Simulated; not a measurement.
# Ti2Cu (I4/mmm, No. 139, 3 atoms in the cell; start mp-742)

Level of theory: PBE (PAW).

Run with plane-wave cutoff 520 eV, 26×26×26 k mesh, Fermi–Dirac smearing 0.05 eV, no spin polarisation, scalar-relativistic PAW data made under PBE.

Cell (relaxed at this level):

```
CELL_PARAMETERS angstrom
     -1.46888     1.46888     5.37892
      1.46888    -1.46888     5.37892
      1.46888     1.46888    -5.37892
ATOMIC_POSITIONS crystal
  Ti 0.66203 0.66203 0.00000
  Ti 0.33797 0.33797 0.00000
  Cu 0.00000 0.00000 0.00000
```

For Ti2Cu (I4/mmm, No. 139, 3 atoms in the cell; start mp-742), the bulk modulus B0 is 124 GPa.

Note: the bulk modulus is −V dP/dV from two relaxed cells at ±2 % in volume; the relaxation could not lower the start's symmetry, so the cell can be a saddle point above a distorted one.

Static lattice: no zero-point or thermal effects.

The result took about 4 core-minutes (a rough figure).

A start named mp-… is a Materials Project structure, which need not be a measured phase.
